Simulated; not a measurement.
Given:

```yaml
crystal:
  lattice:
    - [4.01257, 0.00000, 0.00000]
    - [0.00000, 11.19066, 0.00000]
    - [0.00000, 0.00000, 4.24409]
  atoms:
    - { symbol: Sn, position: [0.75000, 0.38117, 0.60950] }
    - { symbol: Sn, position: [0.25000, 0.11883, 0.10950] }
    - { symbol: Sn, position: [0.25000, 0.61883, 0.39050] }
    - { symbol: Sn, position: [0.75000, 0.88117, 0.89050] }
    - { symbol: S, position: [0.75000, 0.64743, 0.97583] }
    - { symbol: S, position: [0.25000, 0.85257, 0.47583] }
    - { symbol: S, position: [0.25000, 0.35257, 0.02417] }
    - { symbol: S, position: [0.75000, 0.14743, 0.52417] }
```

No spin polarisation.

All numbers come from PBE-D3(BJ) (PAW, without spin-orbit coupling). Γ-centred 8×3×8 mesh, Fermi–Dirac width 0.05 eV.

### Question
What smallest direct gap does the calculation give?

### Answer
0.85 eV.

### Question
What is the computed gap character?

### Answer
Indirect, Γ–Z (83 % along) → Y–Γ (33 % along). Here Y lies along the 4.01 Å axis and Z along the 4.24 Å axis.

### Question
What is the computed mean stress in the plane of the first two lattice vectors (compression positive)?

### Answer
-0.2 GPa.

### Question
What space group does the calculation give?

### Answer
Pnma (No. 62).

The cells carry an imposed strain or load. Stability against distortions was not tested. The cell was made from SnS in the GeS type structure (space group Pnma, No. 62) by this change: biaxial strain +0.32 %, plane normal [001], relaxed out of plane.
